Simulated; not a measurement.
B interstitial in zinc-blende BAs: one set of geometries, relaxed with PBE, evaluated (PAW, plane waves to 420 eV, 500 eV under r2SCAN) with PBE, r2SCAN.

Details: 64-site cell; 2×2×2 shifted k-points; start: void with 4As nearest; charged states image-corrected; finite-size errors of tenths of an eV; flagged in the runs: a strain field that reaches the edge of the cell and, under r2SCAN only, a doubtful potential alignment.

```json
[
 {"quantity": "host gap (eV)", "PBE": "1.20", "r2SCAN": "1.39"},
 {"quantity": "ε(+1/0) above the VBM (eV)", "PBE": "0.18", "r2SCAN": "0.13"},
 {"quantity": "largest moment on one atom at charge +1 (μB)", "PBE": "0.00", "r2SCAN": "0.00"},
 {"quantity": "neutral formation energy against alpha boron (eV)", "PBE": "5.08", "r2SCAN": "5.22"},
 {"quantity": "largest moment on one atom at charge 0 (μB)", "PBE": "0.11", "r2SCAN": "0.13"}
]
```

PBE narrows the gap by 0.19 eV against r2SCAN, the highest level run, and puts the level slightly higher above the valence-band maximum, a shift too small to trust given the doubtful alignment.

The program is an electronic-structure code.
